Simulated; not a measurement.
Structure of amorphous Si30N42H4 on rock-salt TiN (001) (periodic cell): The first 72 atoms are the crystal; the cell repeats, so the film has two interfaces. The lateral cell is the crystal's; the film's thickness and make-up were set by hand, and it can trade atoms with the crystal's faces. No test for moments was run.

The film was packed at random, melted and quenched on the CHGNet potential while the crystal's atoms were held, annealed with the faces free, and all was then relaxed with DFT. N atoms were pushed apart under 1.9 Å during the dynamics, to hinder bonds among them. The hot cell started wider than the set density and was brought back towards it in steps. It is the lowest in DFT energy of 8 quenches. It is a model cell: composition and starting density were chosen by hand. No dispersion term was used.

```
CELL_PARAMETERS angstrom
      9.00904     0.00000     0.00000
      0.00000     9.00904     0.00000
      0.00000     0.00000    19.05326
ATOMIC_POSITIONS crystal
  N  0.17356 0.14556 0.00613
  N  0.15166 0.48560 0.00864
  N  0.15401 0.81663 0.01433
  N  0.49703 0.14507 0.01502
  N  0.49786 0.48203 0.00638
  N  0.47385 0.81482 0.00619
  N  0.82530 0.14292 0.01439
  N  0.82692 0.48459 0.00630
  N  0.82813 0.81691 0.01516
  N  0.99340 0.98435 0.12017
  N  0.99311 0.31488 0.11564
  N  0.99078 0.64847 0.11923
  N  0.32482 0.98232 0.12437
  N  0.32708 0.31711 0.11987
  N  0.32509 0.64835 0.12012
  N  0.65913 0.98018 0.11982
  N  0.66067 0.31748 0.12055
  N  0.65805 0.64898 0.11793
  N  0.16005 0.15124 0.23496
  N  0.15871 0.48447 0.23209
  N  0.16091 0.81724 0.23669
  N  0.49334 0.14833 0.23590
  N  0.49261 0.48294 0.23371
  N  0.49432 0.81691 0.23344
  N  0.82417 0.15012 0.23280
  N  0.82743 0.48357 0.23124
  N  0.82753 0.81736 0.23438
  N  0.99633 0.98886 0.33965
  N  0.98949 0.32017 0.33760
  N  0.99757 0.64968 0.34631
  N  0.33244 0.98322 0.36041
  N  0.32192 0.31766 0.34375
  N  0.32580 0.64983 0.34386
  N  0.66369 0.98234 0.35900
  N  0.65318 0.31766 0.34744
  N  0.66630 0.64969 0.33963
  Ti 0.98807 0.98022 0.01590
  Ti 0.99207 0.31959 0.00819
  Ti 0.98188 0.66061 0.99494
  Ti 0.32392 0.98213 0.02131
  Ti 0.34667 0.31924 0.00936
  Ti 0.30465 0.64638 0.01290
  Ti 0.66436 0.98084 0.00794
  Ti 0.66815 0.30211 0.99712
  Ti 0.66286 0.64524 0.01315
  Ti 0.16376 0.15321 0.12184
  Ti 0.15587 0.48483 0.12147
  Ti 0.15473 0.81051 0.12460
  Ti 0.49676 0.15090 0.12609
  Ti 0.49442 0.47948 0.12052
  Ti 0.48967 0.81604 0.12399
  Ti 0.82196 0.15115 0.12365
  Ti 0.82786 0.48253 0.12104
  Ti 0.82799 0.81358 0.12285
  Ti 0.99493 0.98480 0.23052
  Ti 0.99142 0.31331 0.22832
  Ti 0.99153 0.65625 0.23287
  Ti 0.32375 0.98274 0.23165
  Ti 0.32674 0.31571 0.23069
  Ti 0.32966 0.65207 0.23034
  Ti 0.66277 0.97838 0.23329
  Ti 0.65703 0.31774 0.23330
  Ti 0.66062 0.64973 0.22924
  Ti 0.14592 0.16296 0.34868
  Ti 0.15972 0.48462 0.33534
  Ti 0.15427 0.81434 0.34824
  Ti 0.48120 0.15252 0.33870
  Ti 0.47955 0.48787 0.34526
  Ti 0.50522 0.80196 0.34147
  Ti 0.83132 0.14644 0.33794
  Ti 0.83669 0.49381 0.33858
  Ti 0.83930 0.81538 0.34829
  Si 0.01436 0.80766 0.50974
  Si 0.20269 0.15421 0.91015
  Si 0.33280 0.47317 0.86381
  Si 0.74172 0.04248 0.73059
  Si 0.03933 0.43527 0.76559
  Si 0.42722 0.16732 0.71866
  Si 0.79765 0.53733 0.75655
  Si 0.80165 0.82689 0.85149
  Si 0.91518 0.26721 0.48336
  Si 0.07409 0.73278 0.68152
  Si 0.98931 0.22202 0.64001
  Si 0.86132 0.20432 0.85042
  Si 0.29994 0.92005 0.79452
  Si 0.20913 0.55067 0.54824
  Si 0.13043 0.68931 0.84573
  Si 0.75159 0.83065 0.60151
  Si 0.56603 0.79201 0.74689
  Si 0.51012 0.48310 0.72749
  Si 0.52274 0.09572 0.56470
  Si 0.45163 0.82888 0.91118
  Si 0.72945 0.31720 0.63219
  Si 0.24630 0.01975 0.65418
  Si 0.53952 0.64687 0.49849
  Si 0.86423 0.53989 0.53047
  Si 0.23521 0.39069 0.65402
  Si 0.34777 0.69930 0.63532
  Si 0.34385 0.92806 0.45243
  Si 0.70688 0.96221 0.45814
  Si 0.66223 0.34526 0.43963
  Si 0.21198 0.19047 0.52599
  N  0.51273 0.81991 0.45293
  N  0.70820 0.65327 0.55335
  N  0.12105 0.11188 0.60040
  N  0.59243 0.27940 0.57111
  N  0.96370 0.59595 0.72498
  N  0.68454 0.45226 0.69293
  N  0.50120 0.47629 0.81827
  N  0.09214 0.31557 0.69996
  N  0.31930 0.67062 0.89608
  N  0.86096 0.84883 0.45608
  N  0.42627 0.07524 0.63962
  N  0.22603 0.83991 0.64174
  N  0.89511 0.35020 0.57727
  N  0.38106 0.64284 0.55055
  N  0.94681 0.81493 0.60526
  N  0.31429 0.97714 0.88539
  N  0.64438 0.85476 0.90636
  N  0.53076 0.48180 0.45099
  N  0.04228 0.60928 0.51465
  N  0.68310 0.88363 0.68603
  N  0.16774 0.50378 0.82117
  N  0.70352 0.25205 0.89911
  N  0.83216 0.43732 0.45461
  N  0.71045 0.69424 0.79416
  N  0.76267 0.16519 0.45442
  N  0.47143 0.65990 0.69833
  N  0.39033 0.35180 0.70024
  N  0.37661 0.09207 0.50184
  N  0.81991 0.16314 0.66897
  N  0.01991 0.18283 0.89702
  N  0.26634 0.07462 0.74407
  N  0.66249 0.96944 0.55001
  N  0.24591 0.36445 0.56285
  N  0.96312 0.73316 0.88894
  N  0.17181 0.85691 0.46369
  N  0.58573 0.13751 0.76246
  N  0.19488 0.57809 0.64407
  N  0.15790 0.79703 0.77195
  N  0.87439 0.37590 0.80041
  N  0.83577 0.01172 0.80864
  N  0.08667 0.20863 0.46071
  N  0.32080 0.30349 0.90405
  H  0.63677 0.32268 0.86997
  H  0.56930 0.55605 0.83958
  H  0.58700 0.15274 0.81584
  H  0.50412 0.35144 0.57200
```

These are PBE, scalar-relativistic without spin-orbit coupling (plane waves to 420 eV, PAW) values and carry that method's errors. Sampling: a 3×3×1 Γ-centred mesh; Fermi-Dirac width 0.1 eV; no spin polarisation. On the 2D mesh stress components reach 3.8 GPa and force components 0.07 eV/Å. The crystal spans z = 19.0 to 6.9 Å across the cell's face (c = 19.1 Å).

The quench (nominally 450 K/ps over its main leg) was far faster than any real one, so the model tends to hold more defects than a real film. One small periodic cell is one sample of the glass; other quenches scatter about these values.

log10 of the states by slice (weights in the atoms' Voronoi cells, binned by the atoms' height, so slices without atoms are blank; states per eV and 1 Å slice, plus 0.01; Gaussian width 0.15 eV), x = z in Å, y = E - EF in eV:

```
|9090909065544455567|
|9090909064433344567|
|9090809054423334558|
|8080809054312233457|
|8080808053311123456|
|8080808053211123456|
|8080808053211112345|
|7080808042200112345|
|7070707042100001234|
|7070707042100112244|
|7070707042211122344|
|6070707042222444354|
|6070706053444666563|
|6060606075665667673|
|6060606085766767674|
|7060607085766767674|
|7060607075757777774|
|8070607086757777774|
|8070708086767777674|
|8070708087767767675|
|8080808086767767675|
|9080809086767767675|
|9080809076767767776|
|9090809076767767776|
|9090909076767766676|
|9090909076767766676|
|9090909076767767676|
|8090909076767777675|
|8090908076767777675|
|8090908076767767775|
|8090908076767767675|
```
Scale: ten equal steps from -2.000 (start of '0') to 1.435 (end of '9'), in the order '0123456789'; x runs from 0.501 to 18.6, y from -6.00 (bottom) to 1.50 (top).

The crystal has no gap. Summed from the Fermi level, the states in the middle of the film pass 0.03 per atom as follows. Filled states set in 1.6 eV below the Fermi level and empty ones 1.5 eV above. These are onsets in a thin model, which defect states and tails from the crystal can set; they aren't measured barriers. Semilocal gaps of insulators fall short by up to several eV, and these onsets with them.
